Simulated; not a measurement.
Take PbI$_{2}$ in the CdI2 type structure (space group P-3m1, No. 164; a = 4.559 Å, c = 6.973 Å) as the base.

Levels (PAW, earlier PAW set): PBE-D3(BJ) (420 eV, no SOC); r2SCAN (500 eV, spin-orbit coupling left out).

The geometry is relaxed with PBE-D3(BJ).

| Property | Result |
|---|---|
| PBE-D3(BJ) electron mass | 1.0 mₑ along k, 0.23 mₑ across (at A) |
| PBE-D3(BJ) lowest conduction level above the VBM at special points | A 2.19 eV; Γ 2.48 eV; M 2.77 eV; L 3.10 eV |
| PBE-D3(BJ) width of the top valence band | 0.95 eV |

Q: How does going to r2SCAN change the electron mass, lowest conduction level above the VBM at special points and width of the top valence band?

A: The electron mass goes from 1.0 mₑ along k, 0.23 mₑ across (at A) to 1.2 mₑ along k, 0.25 mₑ across (at A); the lowest conduction level above the VBM at special points changes from A 2.19 eV; Γ 2.48 eV; M 2.77 eV; L 3.10 eV to A 2.58 eV; Γ 2.83 eV; M 3.15 eV; L 3.46 eV; the width of the top valence band increases by 0.03 eV, from 0.95 eV to 0.98 eV.

Single points use the geometry relaxed with PBE-D3(BJ). With I and Pb present, leaving out spin-orbit coupling can change the band edges. The levels and masses belong to the bands next to the band gap. Effective masses come from finite differences of ±0.01 Å⁻¹. Along k means along the line from Γ to the band edge. No phonon test of stability was made.
